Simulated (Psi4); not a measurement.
Psi4 1.11, TPSS/def2-svp: Sn(Br)(Et)2(OMe) (C[CH2][Sn]([Br])([CH2]C)[O]C), 21 atoms. The geometry is a generated start, not checked to be a minimum at this level.

| Property | Result |
|---|---|
| task | gradient |
| method | tpss |
| basis | def2-svp |
| memory | 7 GB |
| scf_type | df (default) |
| guess | auto, which took SAD (default) |
| diis_max_vecs | 10 (default) |
| scf_initial_accelerator | adiis (default) |
| e_convergence | 1e-08 (default) |
| d_convergence | 1e-08 (default) |
| effective core potentials | those of the basis set, past Kr |
| basis functions (reference run) | 207 |
| grid points (reference run) | 3759805 |

```xyz
21

C      2.5556    -1.4058     0.5579
C      1.6134    -1.5941    -0.6047
Sn    -0.1743    -0.2187    -0.5088
Br    -0.8796     0.4179    -2.8367
C     -0.3117     1.7349     0.6627
C      0.2304     2.9212    -0.0952
O     -1.6088    -1.5605     0.0602
C     -2.9847    -1.3537     0.1671
H      2.0541    -1.5812     1.5062
H      3.3748    -2.1202     0.4747
H      2.9844    -0.4055     0.5676
H      1.1804    -2.5910    -0.6183
H      2.0997    -1.3927    -1.5575
H      0.2328     1.5585     1.5879
H     -1.3715     1.8501     0.8869
H     -0.2936     3.0649    -1.0374
H      0.0965     3.8213     0.5055
H      1.2912     2.8104    -0.3043
H     -3.4700    -2.3188     0.0097
H     -3.3681    -0.6570    -0.5833
H     -3.2511    -0.9800     1.1599
```

Differences are taken against the run with dft_radial_points = 200, dft_spherical_points = 974, dft_pruning_scheme = none (default); no run here is proven converged. One run each, on a shared machine, so no times are given.

Settings tried, all else as in the reference:
- dft_radial_points = 99, dft_spherical_points = 590, dft_pruning_scheme = treutler
- dft_radial_points = 99, dft_spherical_points = 590
- dft_radial_points = 75 (default), dft_spherical_points = 302 (default), dft_pruning_scheme = robust
- dft_radial_points = 35, dft_spherical_points = 110
- dft_radial_points = 150, dft_spherical_points = 770
- dft_radial_points = 75 (default), dft_spherical_points = 434
- dft_radial_points = 25, dft_spherical_points = 50
- dft_radial_points = 75 (default), dft_spherical_points = 302 (default), dft_pruning_scheme = treutler
- dft_radial_points = 75 (default), dft_spherical_points = 302 (default)
- dft_radial_points = 50, dft_spherical_points = 194

Problem. Which of these stay within 1.0 meV/atom in energy, 10 meV/Å in forces (largest component) of the reference run?

Solution. Within it: dft_radial_points = 150, dft_spherical_points = 770; dft_radial_points = 99, dft_spherical_points = 590; dft_radial_points = 99, dft_spherical_points = 590, dft_pruning_scheme = treutler; dft_radial_points = 75 (default), dft_spherical_points = 434. Outside: dft_radial_points = 75 (default), dft_spherical_points = 302 (default); dft_radial_points = 75 (default), dft_spherical_points = 302 (default), dft_pruning_scheme = robust; dft_radial_points = 75 (default), dft_spherical_points = 302 (default), dft_pruning_scheme = treutler; dft_radial_points = 50, dft_spherical_points = 194; dft_radial_points = 35, dft_spherical_points = 110; dft_radial_points = 25, dft_spherical_points = 50.

| setting | grid points | energy against the reference | difference in forces (largest component) |
|---|---|---|---|
| the reference | 3759805 | — | — |
| dft_radial_points = 150, dft_spherical_points = 770 | 2244397 | +0.0012 meV/atom | 0.55 meV/Å |
| dft_radial_points = 99, dft_spherical_points = 590 | 1139419 | under 0.001 meV/atom | 3.6 meV/Å |
| dft_radial_points = 99, dft_spherical_points = 590, dft_pruning_scheme = treutler | 613365 | −0.021 meV/atom | 4.2 meV/Å |
| dft_radial_points = 75 (default), dft_spherical_points = 434 | 638663 | +0.068 meV/atom | 4.4 meV/Å |
| dft_radial_points = 75 (default), dft_spherical_points = 302 (default) | 444863 | +0.071 meV/atom | 14 meV/Å |
| dft_radial_points = 75 (default), dft_spherical_points = 302 (default), dft_pruning_scheme = robust | 310013 | +0.071 meV/atom | 14 meV/Å |
| dft_radial_points = 75 (default), dft_spherical_points = 302 (default), dft_pruning_scheme = treutler | 251933 | +0.054 meV/atom | 14 meV/Å |
| dft_radial_points = 50, dft_spherical_points = 194 | 193683 | −2.1 meV/atom | 140 meV/Å |
| dft_radial_points = 35, dft_spherical_points = 110 | 77199 | −33 meV/atom | 290 meV/Å |
| dft_radial_points = 25, dft_spherical_points = 50 | 25139 | +150 meV/atom | 450 meV/Å |

Total energies are compared; such shifts often cancel in part in energy differences. The gradients leave out the derivatives of the grid weights. Also tried and not ranked: dft_radial_points = 99, dft_spherical_points = 590, dft_pruning_scheme = robust (same energy as a listed run). The tolerance is a choice made for this comparison.
